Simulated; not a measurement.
FeAgO$_{2}$ (space group R-3m, No. 166; ferromagnetic)

FeAgO2 is taken in the trigonal space group R-3m, hexagonal axes (No. 166), Pearson symbol hR4. Cell: a = 3.0502 Å, b = 3.0502 Å, c = 18.5639 Å, α = 90.00°, β = 90.00°, γ = 120.00°. Fe on 3b is surrounded by 6 O at 2.041 Å (octahedral). Ag on 3a has 2 O at 2.062 Å (linear). O on 6c sees 3 Fe at 2.041 Å and 1 Ag at 2.062 Å (tetrahedral). (Neighbours: up to the widest gap in distance over summed covalent radii, below 1.35, at either atom; cation-cation and far metal-metal contacts left out.)
(The calculation used a cell of 4 atoms; values per cell refer to that cell.)

All numbers come from PBEsol+U (U_eff on d states: Fe 5.30 eV) (PAW, no spin-orbit coupling). Settings: 13×13×13 k-points, 0.05 eV Fermi–Dirac smearing.

| Item | Result |
|---|---|
| Volume per atom | 12.46 Å³ |
| Density | 6.52 g/cm³ |
| Band gap | 1.08 eV, indirect, F → k = (0.154, 0.462, 0.462) in the run's primitive reciprocal basis |
| Magnetic state | ferromagnetic |
| Total energy | -3272.193 eV/atom (σ→0; compares only within this code and set-up) |

The magnetic state is the one reached from the starting moments; the real material's order can differ, and small cells can't hold many antiferromagnetic ones. Whether these cells are dynamically stable was not tested. A gap here joins edges of opposite spin (a spin-flip gap). The U values are a database's picks, fitted on other projectors than the ortho-atomic ones used here.
